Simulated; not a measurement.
KF, response to strain

The parent structure is KF in the rock salt structure (space group Fm-3m, No. 225; a = 5.4207 Å). Axes: x, y, z lie along the cube axes.

Strains are applied to the cell and any free atomic positions relax; under biaxial strain the out-of-plane vector relaxes too.

Calculations: PBE/PAW, no spin-orbit coupling.

Notes on the quantities. energy relative to the base: free energy F.

```csv
"biaxial strain, plane normal [001], relaxed out of plane (%)",energy relative to the base (meV/atom)
0,0.0
0.5,0.2
1,0.8
1.5,1.7
2,?
2.5,4.6
3,6.4
```

Fit ΔE = Aε² + Bε³ (ε in %) to the rows shown and predict the withheld row.

Least squares on the printed values gives A = 0.827 and B = -0.038 meV/atom (largest residual 0.0 meV/atom); this predicts 3.0 meV/atom, and the run gives 3.0 meV/atom, in agreement.

Whether these cells are dynamically stable was not tested.
